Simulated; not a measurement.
Consider Zn in the hcp (Mg type) structure (space group P6_3/mmc, No. 194; a = 2.647 Å, c = 4.679 Å).

The other end (x = 1) is Cu in the hcp (Mg type) structure (space group P6_3/mmc, No. 194; a model cell, its experimental status unchecked): 11.45 Å³/atom, gap zero; this end may not be an ambient phase.

Computed with DFT with r2SCAN, PAW potentials and a 500 eV plane-wave cutoff, no SOC.

Before the change:

| Quantity | Value |
|---|---|
| Shortest interatomic distance | 2.647 Å |

One thing is altered: Cu replaces 37.5 % of the Zn, ordered in a cell of 8 atoms (starting symmetry Cmm2) and fully relaxed.

Starting cell:

```xyz
8
Lattice="0.0000 -4.4707 0.0000 -5.1623 0.0000 0.0000 2.5811 0.0000 -4.5633" Properties=species:S:1:pos:R:3 pbc="T T T"
Zn    -2.5811    -2.9804    -1.1408
Zn     0.0000    -2.9804    -1.1408
Cu    -1.2906    -0.7451    -1.1408
Cu    -3.8717    -0.7451    -1.1408
Zn    -1.2906    -3.7256    -3.4225
Cu     1.2906    -3.7256    -3.4225
Zn     0.0000    -1.4902    -3.4225
Zn    -2.5811    -1.4902    -3.4225
```

Question: Estimate the effect on the mixing energy and shortest interatomic distance.

Answer: The mixing energy comes out as -0.10 eV/atom (to 0.01 eV only: unlike meshes or grids) (against an end that may be hypothetical); the shortest interatomic distance drops by 0.0624 Å (2.647 Å → 2.584 Å).

These are small ordered cells, not random alloys; other orderings at the same x differ. Whether these cells are dynamically stable was not tested. All final runs are without spin polarisation. This is not the structure that Cu has at room temperature and ambient pressure.
